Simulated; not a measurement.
Step 2 of the relaxation of Ni vacancy in NiAl (Pm-3m), charge 0: positions (Å) and forces (eV/Å). The numbers are results of PBE, PAW (plane waves to 420 eV), not measurements. 4×4×4 shifted k-points, no spin polarisation. The relaxation began from host sites. No random moves were made, so the site's symmetry is held.

```
53
Lattice="8.6784 0.0000 0.0000 0.0000 8.6784 0.0000 0.0000 0.0000 8.6784" Properties=species:S:1:pos:R:3:forces:R:3 pbc="T T T"
Al     1.4262     1.4262     1.4262   -0.0988   -0.0988   -0.0988
Al     1.4488     1.4488     4.3392    0.0240    0.0240    0.0000
Ni     0.0000     0.0000     2.9124    0.0000    0.0000    0.1608
Al     1.4262     1.4262     7.2522   -0.0988   -0.0988    0.0988
Ni     0.0000     0.0000     5.7660    0.0000    0.0000   -0.1608
Al     1.4488     4.3392     1.4488    0.0240    0.0000    0.0240
Ni     0.0000     2.9124     0.0000    0.0000    0.1608    0.0000
Al     1.4424     4.3392     4.3392    0.0013    0.0000    0.0000
Ni     0.0000     2.8858     2.8858    0.0000   -0.0228   -0.0228
Al     1.4488     4.3392     7.2296    0.0240    0.0000   -0.0240
Ni     0.0000     2.8858     5.7925    0.0000   -0.0228    0.0228
Al     1.4262     7.2522     1.4262   -0.0988    0.0988   -0.0988
Ni     0.0000     5.7660     0.0000    0.0000   -0.1608    0.0000
Al     1.4488     7.2296     4.3392    0.0240   -0.0240    0.0000
Ni     0.0000     5.7925     2.8858    0.0000    0.0228   -0.0228
Al     1.4262     7.2522     7.2522   -0.0988    0.0988    0.0988
Ni     0.0000     5.7925     5.7925    0.0000    0.0228    0.0228
Al     4.3392     1.4488     1.4488    0.0000    0.0240    0.0240
Ni     2.9124     0.0000     0.0000    0.1608    0.0000    0.0000
Al     4.3392     1.4424     4.3392    0.0000    0.0013    0.0000
Ni     2.8858     0.0000     2.8858   -0.0228    0.0000   -0.0228
Al     4.3392     1.4488     7.2296    0.0000    0.0240   -0.0240
Ni     2.8858     0.0000     5.7925   -0.0228    0.0000    0.0228
Al     4.3392     4.3392     1.4424    0.0000    0.0000    0.0013
Ni     2.8858     2.8858     0.0000   -0.0228   -0.0228    0.0000
Al     4.3392     4.3392     4.3392    0.0000    0.0000    0.0000
Ni     2.8882     2.8882     2.8882   -0.0012   -0.0012   -0.0012
Al     4.3392     4.3392     7.2360    0.0000    0.0000   -0.0013
Ni     2.8882     2.8882     5.7901   -0.0012   -0.0012    0.0012
Al     4.3392     7.2296     1.4488    0.0000   -0.0240    0.0240
Ni     2.8858     5.7925     0.0000   -0.0228    0.0228    0.0000
Al     4.3392     7.2360     4.3392    0.0000   -0.0013    0.0000
Ni     2.8882     5.7901     2.8882   -0.0012    0.0012   -0.0012
Al     4.3392     7.2296     7.2296    0.0000   -0.0240   -0.0240
Ni     2.8882     5.7901     5.7901   -0.0012    0.0012    0.0012
Al     7.2522     1.4262     1.4262    0.0988   -0.0988   -0.0988
Ni     5.7660     0.0000     0.0000   -0.1608    0.0000    0.0000
Al     7.2296     1.4488     4.3392   -0.0240    0.0240    0.0000
Ni     5.7925     0.0000     2.8858    0.0228    0.0000   -0.0228
Al     7.2522     1.4262     7.2522    0.0988   -0.0988    0.0988
Ni     5.7925     0.0000     5.7925    0.0228    0.0000    0.0228
Al     7.2296     4.3392     1.4488   -0.0240    0.0000    0.0240
Ni     5.7925     2.8858     0.0000    0.0228   -0.0228    0.0000
Al     7.2360     4.3392     4.3392   -0.0013    0.0000    0.0000
Ni     5.7901     2.8882     2.8882    0.0012   -0.0012   -0.0012
Al     7.2296     4.3392     7.2296   -0.0240    0.0000   -0.0240
Ni     5.7901     2.8882     5.7901    0.0012   -0.0012    0.0012
Al     7.2522     7.2522     1.4262    0.0988    0.0988   -0.0988
Ni     5.7925     5.7925     0.0000    0.0228    0.0228    0.0000
Al     7.2296     7.2296     4.3392   -0.0240   -0.0240    0.0000
Ni     5.7901     5.7901     2.8882    0.0012    0.0012   -0.0012
Al     7.2522     7.2522     7.2522    0.0988    0.0988    0.0988
Ni     5.7901     5.7901     5.7901    0.0012    0.0012    0.0012
```

The cell's energy here lies 0.035 eV above the relaxed end, reached after 4 steps.
